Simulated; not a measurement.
The parent structure is Ir in the fcc (Cu type) structure (space group Fm-3m, No. 225; a = 3.8311 Å; relaxed with 0.1 eV smearing). Axes: x, y, z lie along the cube axes.

Computed with plane-wave PAW DFT at the PBEsol level (unnamed code 420 eV), no spin-orbit coupling.

Strains are applied to the cell and any free atomic positions relax.

One change was made to it. Results:

```csv
quantity,base,after
shortest interatomic distance,2.709 Å,2.694 Å
energy relative to the base (free energy F),0 meV/atom,+1.6 meV/atom
```

Task: Which of these changes matches the shifts?
(A) tensor shear ε_xy = +0.57 %
(B) tensor shear ε_xy = +0.86 %
(C) tensor shear ε_xy = +1.71 %
(D) tensor shear ε_xy = +1.14 %

Result: A, tensor shear ε_xy = +0.57 %. For comparison, the energy relative to the base in the other runs: tensor shear ε_xy = +1.71 % gives +15 meV/atom; tensor shear ε_xy = +0.86 % gives +3.7 meV/atom; tensor shear ε_xy = +1.14 % gives +6.5 meV/atom.

No phonon test of stability was made. All final runs are without spin polarisation.
